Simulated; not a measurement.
A structure of fluorite-type NiSi2 (0 0 1) on Si0.875Ge0.125, ordered (0 0 1), B on 1 of 2 substrate sites at each interface (film strained to the substrate, started from cuts of the bulks and a machine-learned relaxation) off equilibrium:

```yaml
crystal:
  lattice:
    - [5.50034, 0.00000, -0.00545]
    - [0.00000, 5.50034, -0.00033]
    - [2.28335, -2.76488, 22.35981]
  atoms:
    - { symbol: Ge, position: [0.98815, 0.11028, 0.13227] }
    - { symbol: Si, position: [0.47401, 0.62508, 0.13309] }
    - { symbol: Si, position: [0.20236, 0.89400, 0.19633] }
    - { symbol: Si, position: [0.69766, 0.40220, 0.19416] }
    - { symbol: B, position: [0.60829, 0.14206, 0.04220] }
    - { symbol: Si, position: [0.88934, 0.39514, 0.03194] }
    - { symbol: Si, position: [0.74394, 0.84042, 0.06789] }
    - { symbol: Si, position: [0.28532, 0.32454, 0.06973] }
    - { symbol: Ge, position: [0.86506, 0.24792, 0.37871] }
    - { symbol: Si, position: [0.36264, 0.73685, 0.37707] }
    - { symbol: Si, position: [0.10906, 0.03212, 0.43974] }
    - { symbol: Si, position: [0.55310, 0.50826, 0.44296] }
    - { symbol: Si, position: [0.42305, 0.18107, 0.25550] }
    - { symbol: Si, position: [0.91844, 0.68021, 0.25552] }
    - { symbol: Si, position: [0.64241, 0.95660, 0.31646] }
    - { symbol: Si, position: [0.14394, 0.46231, 0.31508] }
    - { symbol: B, position: [0.34156, 0.26357, 0.48327] }
    - { symbol: Si, position: [0.77795, 0.84022, 0.49490] }
    - { symbol: Ni, position: [0.07451, 0.61567, 0.74489] }
    - { symbol: Ni, position: [0.58693, 0.07564, 0.74209] }
    - { symbol: Ni, position: [0.63205, 0.50253, 0.62585] }
    - { symbol: Ni, position: [0.14343, 0.05067, 0.62700] }
    - { symbol: Ni, position: [0.93962, 0.70151, 0.97392] }
    - { symbol: Ni, position: [0.45678, 0.20421, 0.97043] }
    - { symbol: Ni, position: [0.52740, 0.64127, 0.85385] }
    - { symbol: Ni, position: [0.03348, 0.16515, 0.85735] }
    - { symbol: Si, position: [0.36742, 0.80073, 0.68526] }
    - { symbol: Si, position: [0.86536, 0.30973, 0.68446] }
    - { symbol: Si, position: [0.85975, 0.81495, 0.68317] }
    - { symbol: Si, position: [0.35504, 0.31583, 0.68801] }
    - { symbol: Si, position: [0.95351, 0.70005, 0.57459] }
    - { symbol: Si, position: [0.50975, 0.16590, 0.55495] }
    - { symbol: Si, position: [0.39435, 0.73848, 0.57656] }
    - { symbol: Si, position: [0.07106, 0.28391, 0.55080] }
    - { symbol: Si, position: [0.22669, 0.91843, 0.92218] }
    - { symbol: Si, position: [0.73303, 0.42461, 0.91673] }
    - { symbol: Si, position: [0.73679, 0.93301, 0.91783] }
    - { symbol: Si, position: [0.24064, 0.44784, 0.92017] }
    - { symbol: Si, position: [0.80472, 0.87887, 0.80536] }
    - { symbol: Si, position: [0.30756, 0.36649, 0.79879] }
    - { symbol: Si, position: [0.30239, 0.88235, 0.80573] }
    - { symbol: Si, position: [0.80763, 0.37190, 0.79836] }
```

Method: PBE (plane waves to 420 eV, PAW). Spin–orbit coupling is left out; the runs are not spin-polarised. Its k-point mesh 5×5×1, Fermi–Dirac width 0.05 eV.

Q: What forces act on the atoms (eV/Å, in the order given), and what is the pressure?

A: 
```
atom      Fx      Fy      Fz
----  ------  ------  ------
Ge1    0.000  -0.407   0.292
Si2    0.074   0.018  -0.112
Si3    0.058   0.066   0.204
Si4    0.076  -0.114  -0.249
B5     0.774  -0.033  -0.331
Si6   -0.163   0.191   0.101
Si7    0.165   0.134   0.690
Si8   -0.419  -0.050   0.257
Ge9   -0.002   0.085   0.113
Si10  -0.041  -0.081  -0.058
Si11   0.250   0.005  -0.402
Si12   0.156   0.015  -0.262
Si13   0.013  -0.059   0.018
Si14   0.071   0.012  -0.062
Si15  -0.017   0.007   0.211
Si16   0.050  -0.052   0.035
B17   -0.033  -0.106  -0.002
Si18  -0.010  -0.011   0.246
Ni19   0.246  -0.576   0.107
Ni20  -0.116   0.420   0.514
Ni21  -0.219   0.113   0.102
Ni22   0.161  -0.083  -0.108
Ni23   0.272  -0.152  -0.194
Ni24  -0.215   0.065  -0.337
Ni25   0.062   0.173   0.559
Ni26  -0.341  -0.169   0.429
Si27  -0.122   0.120   0.123
Si28  -0.096   0.030  -0.120
Si29  -0.141  -0.100  -0.187
Si30   0.028   0.067  -0.466
Si31   0.021   0.407  -0.265
Si32   0.440   0.118   0.081
Si33   0.106  -0.300  -0.694
Si34  -0.639  -0.045   0.447
Si35   0.046   0.158  -0.020
Si36  -0.078  -0.055   0.248
Si37  -0.038   0.210   0.272
Si38  -0.021  -0.062  -0.042
Si39  -0.064  -0.033  -0.556
Si40  -0.077   0.177   0.163
Si41  -0.093  -0.123  -0.708
Si42  -0.125   0.022  -0.032
```

Pressure: 0.99 GPa.
